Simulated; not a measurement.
## Energy of a hypothetical layered HgTe (space group No. 123) less that of zinc-blende HgTe, by level of theory

The layered cell is a made-up structure, started as litharge type (space group No. 129). At all three levels it relaxed, to within a few thousandths of an ångström, to flat square nets of Hg alternating with flat square nets of Te. No measured value is used here.

| level (code) | value (meV/atom) |
|---|---|
| PBE | 215 |
| PBEsol | 219 |
| PBE-D3(BJ) | 152 |

Density-functional levels without +SOC have no spin–orbit coupling. Each level is taken at its own relaxed cell. The program's density-functional and Hartree–Fock values are scalar-relativistic unless marked +SOC, with PAW data made under PBE.

The program is a first-principles code.
